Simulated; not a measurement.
# BaLiF3, alloy series

The reference is BaLiF$_{3}$ in the cubic perovskite structure (space group Pm-3m, No. 221; a cell from a computed database, its experimental status unchecked).

BaLiF3 has the cubic space group Pm-3m (No. 221), the cubic perovskite structure, Pearson symbol cP5. Cell: a = b = c = 3.9585 Å, α = β = γ = 90.00°. Ba on 1a has 12 F at 2.799 Å (cuboctahedral). Li on 1b sees 6 F at 1.979 Å (octahedral). F on 3c has 2 Li at 1.979 Å and 4 Ba at 2.799 Å (octahedral). (Neighbours: up to the widest gap in distance over summed covalent radii, below 1.35, at either atom; cation-cation and far metal-metal contacts left out.)

The other end (x = 1) is BaLiBr3 in the cubic perovskite structure (space group Pm-3m, No. 221; a hypothetical phase, not in the database extracts checked): 26.36 Å³/atom, gap 3.35 eV; this end may not be an ambient phase.

Br replaces a fraction x of F; each row is one arrangement (x, atoms in the cell, starting space group or random), fully relaxed.

Calculations: PBEsol (PAW; 420 eV plane waves; scalar-relativistic without spin-orbit coupling).

Notes on the quantities. mixing energy: against an end that may be hypothetical; gap character: in this cell's own zone, which can be folded.

| change | mixing energy | gap character | band gap | density |
|---|---|---|---|---|
| base | – | direct at Γ | 6.62 eV | 5.39 g/cm³ |
| x(Br) = 0.167, 10 atoms, Pmmm | +173 meV/atom | indirect, S → Γ | 3.74 eV | 5.09 g/cm³ |
| x(Br) = 0.5, 10 atoms, R-3m | +193 meV/atom | direct at Γ | 2.65 eV | 4.90 g/cm³ |
| x(Br) = 0.5, 10 atoms, Cmmm | +57 meV/atom | indirect, Z → Γ | 2.62 eV | 4.62 g/cm³ |
| x(Br) = 0.667, 10 atoms, Pmma | +97 meV/atom | direct at Γ | 2.44 eV | 4.80 g/cm³ |
| x(Br) = 0.833, 10 atoms, P4/mmm | +112 meV/atom | indirect, A → Γ | 3.07 eV | 4.81 g/cm³ |

Each cell is one ordered arrangement of few atoms, which overstates ordering effects compared with a random alloy. No phonon test of stability was made. Many cubic perovskites are stable only at high temperature; tilts and polar distortions were not tested. Under x(Br) = 0.5, 10 atoms, Cmmm the cell changed shape so far that it is another structure. k-point labels follow each cell's own Brillouin zone.
